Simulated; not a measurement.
Worked example: self-consistent single point of TlGeCl₃ (Cm, 5 atoms in the cell) in the unnamed code.

Computed with LDA (PW92), default PAW files made with PBE (plane waves; the unnamed code).

The change in words: lattice scaled by 0.98; basis.ecutwfc: 420 eV → 735 eV. Reference geometry:
```yaml
crystal:
  lattice:
    - [3.77602, -3.72119, 0.00000]
    - [3.77602, 3.72119, 0.00000]
    - [-0.10040, 0.00000, 5.29437]
  atoms:
    - { symbol: Tl, position: [0.98922, 0.98922, 0.00042] }
    - { symbol: Ge, position: [0.48050, 0.48050, 0.53254] }
    - { symbol: Cl, position: [0.02002, 0.49696, 0.52311] }
    - { symbol: Cl, position: [0.49696, 0.02002, 0.52311] }
    - { symbol: Cl, position: [0.50313, 0.50313, 0.99439] }
```

Reference input (self-consistent single point, DFT, LDA (PW92), plane waves, default PAW files made with PBE): basis.ecutwfc = 420 eV; kpoints.mp_grid.grid = 4 4 4; hamiltonian.xc = lda; hamiltonian.pseudopotentials = {kind: paw} (the program's default PAW files); scf.occupations.method = fixed. This run's input differs from it in these lines:

Unnamed-code input:
```diff
@@ -2,5 +2,5 @@
   lattice:
-    - [3.77601500, -3.72118600, 0.00000000]
-    - [3.77601500, 3.72118600, 0.00000000]
-    - [-0.10039900, 0.00000000, 5.29436800]
+    - [3.70049500, -3.64676200, 0.00000000]
+    - [3.70049500, 3.64676200, 0.00000000]
+    - [-0.09839100, 0.00000000, 5.18848100]
   atoms:
@@ -12,3 +12,3 @@
 basis:
-  ecutwfc: 420.0 eV
+  ecutwfc: 735.0 eV
 kpoints:
```

Output (repeated stretches shortened):

```
SCF iter   1: F=—  HF=-18498.438070 eV  |F-HF|=—  |Δ(HF+E_count)|=         —  Δρ=5.75e-3  dr2=4.73e-2  ethr=1.77e-3  ⟨swp⟩=4.9  Hψ=2667  notcnv=0  defer=60
all-band conjugate gradients solve this SCF's bands
preconditioner: auto → Resta (q_TF=auto, 2.282 Å⁻¹)
SCF iter   2: F=—  HF=-18498.422212 eV  |F-HF|=—  |Δ(HF+E_count)|=   1.59e-2  Δρ=2.89e-3  dr2=9.14e-3  ethr=9.85e-5  ⟨swp⟩=3.0  Hψ=1358  notcnv=0  defer=72
   [... lines left out ...]
SCF iter   4: F=—  HF=-18498.419501 eV  |F-HF|=—  |Δ(HF+E_count)|=   4.05e-6  Δρ=1.66e-4  dr2=3.45e-5  ethr=7.32e-7  ⟨swp⟩=2.0  Hψ=1230  notcnv=0  defer=46
SCF iter   5: F=—  HF=-18498.419438 eV  |F-HF|=—  |Δ(HF+E_count)|=   6.23e-5  Δρ=6.77e-5  dr2=7.95e-6  ethr=7.19e-8  ⟨swp⟩=2.0  Hψ=1243  notcnv=0  defer=25
SCF iter   6: F=—  HF=-18498.419440 eV  |F-HF|=—  |Δ(HF+E_count)|=   1.56e-6  Δρ=1.40e-5  dr2=4.05e-7  ethr=1.66e-8  ⟨swp⟩=3.0  Hψ=1368  notcnv=0  defer=26
SCF iter   7: F=-18498.419440 eV  HF=-18498.419440 eV  |F-HF|=7.99e-9  |Δ(HF+E_count)|=   5.90e-9  Δρ=2.83e-6  dr2=2.65e-8  ethr=2.08e-10  ⟨swp⟩=11.5  Hψ=3719  notcnv=0
SCF 1 converged in 7 iterations: F = -18498.419440 eV  dr2 = 2.65e-8
Free energy (F): -18498.419440 eV
Internal energy: -18498.419440 eV  (E = F + TS)
E sigma→0 (E₀):  -18498.419440 eV
Fermi energy:    5.267823 eV
--- Forces (eV/Å), atoms counted from 1 ---
  atom   1  Tl    -0.05268164     0.00000000    -0.06828091
  atom   2  Ge     0.14287066     0.00000000    -0.07392014
  atom   3  Cl    -0.05185376     0.06573911     0.03975342
  atom   4  Cl    -0.05185376    -0.06573911     0.03975342
  atom   5  Cl     0.01352757     0.00000000     0.06271323
--- Stress (GPa, compression-positive) ---
       -1.224187       0.000000       0.000703
        0.000000      -1.243009       0.000000
        0.000703       0.000000      -1.188106
  P = ⅓ Tr σ = -1.2184 GPa (-12.184 kbar)
  The stress holds the Pulay correction. Without it, at fixed plane waves, as pw.x and ABINIT print it: P = -1.2198 GPa
```

The run converged in 7 iterations. Against the reference run the free energy falls by 23.0 meV/atom, the pressure goes from -2.75 to -1.22 GPa, the largest force, on Ge, hardly changes in size (0.163 to 0.161 eV/Å) but nearly reverses its direction, and the gap on the mesh goes from 1.230 to 0.977 eV.

The starting cell comes from a database of computed structures (which also holds hypothetical and non-ambient phases and stackings), without a prior relaxation at this level. Its lattice was rescaled by up to half a per cent. One atom was moved a little off its site on purpose. For this run, on top of that: lattice scaled by 0.98. Spin-orbit coupling is off. The unnamed code's pressure includes its estimate of the finite-basis (Pulay) stress.
